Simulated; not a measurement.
## TaN: N → Sb

The parent structure is TaN (space group P6/mmm, No. 191; a = 5.202 Å, c = 2.906 Å).

Now apply this change: Sb takes the place of N on all its sites, then cell and atoms are relaxed.

Computed with PBEsol (plane waves to 420 eV, PAW, no spin-orbit coupling). Γ-centred 9×9×11 mesh, Fermi–Dirac width 0.05 eV, for the changed cell.

```json
[
 {"quantity": "density", "base": "14.26 g/cm³", "changed": "10.98 g/cm³", "shift": "-3.28 g/cm³"},
 {"quantity": "c/a ratio", "base": "0.559", "changed": "0.728", "shift": "+0.169"},
 {"quantity": "space group", "base": "P6/mmm (No. 191)", "changed": "P6/mmm (No. 191)", "shift": "–"},
 {"quantity": "shortest interatomic distance", "base": "2.090 Å", "changed": "2.795 Å", "shift": "+0.7056 Å"},
 {"quantity": "band gap", "base": "zero", "changed": "zero", "shift": "–"}
]
```

Stability against distortions was not tested. As relaxed here, TaSb is a hypothetical phase, not in the database extracts checked. All final runs are without spin polarisation. TaSb changed shape or symmetry markedly on relaxing and may have left the parent's structure type. TaSb has a high density of states at the Fermi level and may be magnetic at this level. This is not the structure that TaN has at room temperature and ambient pressure.

The program is a code for electronic structure.
